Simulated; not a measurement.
The starting structures come from a database of crystals and need not be the phases stable at ambient conditions.

Data:

```xyz
10
Lattice="5.3790 0.0000 0.0000 -2.6895 4.6584 0.0000 2.6895 1.5528 4.7649" Properties=species:S:1:pos:R:3 pbc="T T T"
Zn     0.0000     3.1056     0.4592
Zn     5.3790     3.1056     4.3057
Sn     2.6895     4.6584     2.1436
Sn     2.6895     1.5528     2.6213
O      1.9092     2.9788     1.2179
O      3.4699     3.2324     3.5470
O     -0.8448     4.8224     1.2179
O      6.2238     1.3888     3.5470
O      4.3146     1.5156     1.2179
O      1.0644     4.6956     3.5470
```

Space group of this cell: R-3. The cell is taken as given; by PBEsol its mean pressure is -6.9 GPa.

These are PBEsol (plane waves, PAW) values and carry that method's errors.

The current runs along the normal of the first two printed vectors; no spin-orbit coupling. Scaled by the factor s: the length along the current (ions clamped). Meshes 8×8×8 and 12×12 across the current in all rows.

```csv
s,mean pressure (GPa),slowest mid-gap decay constant κ (1/Å)
0.97,-2.6,?
1.00,-6.9,0.129
1.03,-10.5,0.118
```

Task: Take the slope of the slowest mid-gap decay constant κ against ln s from the two given rows, extrapolate to s = 0.97, and say what the run there gives.

Result: Slope = (0.118 − 0.129) / ln 1.03 = -0.372 1/Å. The line gives 0.129 + (-0.372) × ln 0.97 = 0.140 1/Å. The run gives 0.139 1/Å, slightly under the line. With κ given to three decimals, the size of this small miss isn't resolved.
